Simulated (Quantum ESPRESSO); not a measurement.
A self-consistent single point of Hf3N4 (I-43d, 14 atoms in the cell) with Quantum ESPRESSO.

Level of theory: PBE, SSSP 1.1.2 precision (PBE) pseudopotentials (plane waves; Quantum ESPRESSO 7.5).

```
CELL_PARAMETERS angstrom
     -3.40758     3.40758     3.40758
      3.40758    -3.40758     3.40758
      3.40758     3.40758    -3.40758
ATOMIC_POSITIONS crystal
  Hf 0.87500 0.25000 0.12500
  Hf 0.75000 0.37500 0.62500
  Hf 0.62500 0.75000 0.37500
  Hf 0.25000 0.12500 0.87500
  Hf 0.12500 0.87500 0.25000
  Hf 0.37500 0.62500 0.75000
  N  0.50000 0.00000 0.63366
  N  0.00000 0.13366 0.50000
  N  0.86634 0.86634 0.86634
  N  0.13366 0.50000 0.00000
  N  0.00000 0.63366 0.50000
  N  0.50000 0.00000 0.13366
  N  0.63366 0.50000 0.00000
  N  0.36634 0.36634 0.36634
```

Reference input (self-consistent single point, DFT, PBE, plane waves, SSSP 1.1.2 precision (PBE) pseudopotentials): ecutwfc = 75 Ry; occupations = fixed; potentials = {Hf: Hf-sp.oncvpsp.upf, N: N.oncvpsp.upf}; K_POINTS = automatic 5 5 5 0 0 0; nbnd = 58; conv_thr = 1e-10 Ry. This run's input differs from it in these lines:

```diff
@@ -13,3 +13,3 @@
  ntyp = 2
- ecutwfc = 75
+ ecutwfc = 112
  occupations = 'fixed'
```

Output (repeated stretches shortened):

```
     Self-consistent Calculation

     iteration #  1     ecut=   112.00 Ry     beta= 0.70

---- Real-time Memory Report at c_bands before calling an iterative solver
           434 MiB given to the printing process from OS
           378 MiB allocation reported by mallinfo(arena+hblkhd)
------------------

     total energy              =    -841.74197452 Ry
     estimated scf accuracy    <       5.37155014 Ry

     iteration #  2     ecut=   112.00 Ry     beta= 0.70

---- Real-time Memory Report at c_bands before calling an iterative solver
           481 MiB given to the printing process from OS
   [... lines left out ...]

---- Real-time Memory Report at c_bands before calling an iterative solver
           549 MiB given to the printing process from OS
           495 MiB allocation reported by mallinfo(arena+hblkhd)
------------------

     total energy              =    -844.55888704 Ry
     estimated scf accuracy    <          2.0E-10 Ry

     iteration # 19     ecut=   112.00 Ry     beta= 0.70

---- Real-time Memory Report at c_bands before calling an iterative solver
           549 MiB given to the printing process from OS
           495 MiB allocation reported by mallinfo(arena+hblkhd)
------------------
     End of self-consistent calculation

     highest occupied, lowest unoccupied level (ev):    15.5840   16.6831

!    total energy              =    -844.55888704 Ry
     estimated scf accuracy    <          2.6E-11 Ry

     convergence has been achieved in  19 iterations

     Forces acting on atoms (cartesian axes, Ry/au):

     atom    1 type  1   force =    -0.00000000    0.00000000    0.00000000
     atom    2 type  1   force =     0.00000000    0.00000000    0.00000000
     atom    3 type  1   force =     0.00000000   -0.00000000   -0.00000000
     atom    4 type  1   force =     0.00000000    0.00000000    0.00000000
     atom    5 type  1   force =    -0.00000000    0.00000000    0.00000000
     atom    6 type  1   force =    -0.00000000    0.00000000    0.00000000
   [... lines left out ...]

     Total force =     0.029924     Total SCF correction =     0.000001

          total   stress  (Ry/bohr**3)                   (kbar)     P=     -101.59
  -0.00069061  -0.00000000  -0.00000000         -101.59       -0.00       -0.00
  -0.00000000  -0.00069061  -0.00000000           -0.00     -101.59       -0.00
  -0.00000000  -0.00000000  -0.00069061           -0.00       -0.00     -101.59

   JOB DONE.
```

The run converged in 19 iterations. Against the reference run the free energy falls by 1.5 meV/atom, the pressure goes from -10.35 to -10.16 GPa, the largest force stays at 0.272 eV/Å and the gap on the mesh stays at 1.099 eV.

The starting cell comes from a database of computed structures (which also holds hypothetical and non-ambient phases and stackings), without a prior relaxation at this level. Its lattice was rescaled by a random factor within 2.5 % of one. Spin-orbit coupling is off.

Cost on one core of a shared machine: roughly 7 min.
